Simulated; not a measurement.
Relaxation of the atoms of a (001) slab of Sr (cut from a parent of space group no. 225; 2 atoms in the cell) at several settings

```xyz
2
Lattice="4.3670 0.0000 0.0000 -4.3670 4.3670 0.0000 0.0000 0.0000 15.0336" Properties=species:S:1:pos:R:3 pbc="T T T"
Sr     0.0000     0.0000     9.0336
Sr     2.1835     2.1835     6.0000
```

Base: the program with PBE, PAW files. Its settings: kpoints.mp_grid.grid = 7 7 1; hamiltonian.xc = pbe; hamiltonian.pseudopotentials = {kind: paw} (the program's default PAW files); scf.occupations.method = methfessel_paxton; scf.occupations.width = 0.05 eV.

Each line gives the change from the base single point and the result:

- relax: default → atoms: pressure averaged over the cell with its vacuum -0.27 GPa; largest force (vector length) 0.001 eV/Å; relaxation steps 4; free energy against the base single point -13.7 meV/atom.
- atoms moved at random; relax: default → atoms; relax.f_tol: default → 0.03 eV/Å: pressure averaged over the cell with its vacuum -0.28 GPa; largest force (vector length) 0.002 eV/Å; relaxation steps 4; free energy against the base single point -13.7 meV/atom.
- atoms moved at random; scf.convergence.dr2_threshold: default (1e-07 eV) → 0.001 eV; relax: default → atoms; relax.f_tol: default → 0.03 eV/Å: pressure averaged over the cell with its vacuum -0.25 GPa; largest force (vector length) 0.030 eV/Å; relaxation steps 3; free energy against the base single point -13.5 meV/atom.

The starting cell comes from a database of computed structures (which also holds hypothetical and non-ambient phases and stackings), without a prior relaxation at this level. The slab is cut from that crystal, and its faces are unrelaxed only in the base single point; the other runs relax the atoms in the fixed cell. Its lattice was rescaled in the plane by a random factor within 2.5 % of one.

Keys are those of the program.
